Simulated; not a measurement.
Related cells compared by their band gap.

Cell A: GaP (zinc blende, F-43m), 2 atoms in the cell, k-point mesh 10×10×10 on the run's own vectors.
```yaml
crystal:
  lattice:
    - [0.00000, 2.75285, 2.75285]
    - [2.75285, 0.00000, 2.75285]
    - [2.75285, 2.75285, 0.00000]
  atoms:
    - { symbol: Ga, position: [0.00000, 0.00000, 0.00000] }
    - { symbol: P, position: [0.25000, 0.25000, 0.25000] }
```

Cell B: ZnS (zinc blende, F-43m), 2 atoms in the cell, k-point mesh 12×12×12 on the run's own vectors.
```
ZnS
1.0
    0.00000     2.72157     2.72157
    2.72157     0.00000     2.72157
    2.72157     2.72157     0.00000
Zn S
1 1
Cartesian
  0.00000   0.00000   0.00000
  1.36078   1.36078   1.36078
```

Computed with an electronic-structure code (plane waves, PAW), its PAW set soft_1, cutoff 420 eV. The structures are at rest with PBE. Neutral cells; Fermi-Dirac smearing of at most 0.05 eV in the solids, energies taken to zero width. The runs are scalar-relativistic, without spin-orbit coupling. A dispersion term ran beside these levels; it doesn't touch the electrons. Gaps are highest filled to lowest empty Kohn-Sham level on the run's k-point mesh, states of defects and surfaces included; edges off the mesh make the true gap smaller, and under 0.08 eV counts as none; a gap is called direct where the least direct separation is within 0.02 eV of it.

### Question
Predict the band gap (eV) of each cell with PBE.

### Answer
```csv
system,PBE
A,1.58 (direct)
B,2.01 (direct)
```

With PBE the value of B exceeds that of A by 0.43 eV.

The program is a quantum-chemistry and plane-wave code.
